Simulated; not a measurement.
Adsorption energy and surface dipole of one H on a slab of composition TiSi (16 atoms a cell), built from the crystal TiSi of space group 62, at the in-plane lattice given, started with H 1.6 Å from Si, worked from the runs' numbers; total energies count from the potentials' own zero.

End structure:

```xyz
17
Lattice="3.6317 0.0000 0.0000 0.0000 6.5122 0.0000 0.0000 0.0000 28.0000" Properties=species:S:1:pos:R:3 pbc="T T T"
Ti     2.7238     2.1120     9.3623
Ti     0.9079     4.4002     8.0818
Ti     0.9080     1.1388    11.8493
Ti     2.7238     5.3682    10.5785
Si     2.7239     2.9690    11.9564
Si     0.9079     3.5422    10.4967
Si     0.9079     0.2861     9.4441
Si     2.7238     6.2261     8.0000
Ti     2.7237     2.1308    14.4091
Ti     0.9080     4.3962    13.1112
Ti     0.9079     1.1486    16.7821
Ti     2.7236     5.3999    15.6050
Si     2.7237     2.9979    17.0692
Si     0.9078     3.5379    15.5439
Si     0.9079     0.2841    14.4409
Si     2.7239     6.2278    12.9936
H      2.7228     4.6128    17.4514
```

Method: PBE (plane waves to 420 eV, PAW).

Slab: 17 atoms; k 8x5x1, smearing 0.1 eV, dipole-corrected; 6 atoms held, the rest relaxed; no symmetry held; no spin, no spin-orbit, no U, no dispersion correction. At the end it is bonded to Si + Ti. In PBE it is, or lies within 0.03 eV of, the lowest of the starts that converged.

| quantity | value |
|---|---|
| slab with the adsorbate | -25105.023 eV |
| clean slab, same cell and mesh | -25088.890 eV |
| reference, ½ H2(g) | -15.872 eV |
| area of the cell | 23.65 Å² |
| change of the step from the bottom to the top vacuum level | -0.214 eV |

Task: What is the adsorption energy against this reference?

Result: E(slab + adsorbate) − E(slab) − E(reference) = -0.26 eV, so in this state the adsorbate is more stable than in the reference, at a coverage of 4.23 a nm².

Task: What dipole does adsorption add to the slab along the outward normal (Helmholtz relation, ε₀ = 0.005526 e/(V·Å))?

Result: p = −ε₀·A·ΔV = 0.028 e·Å = 0.13 D; its positive end points to the vacuum, which lowers the vacuum level.
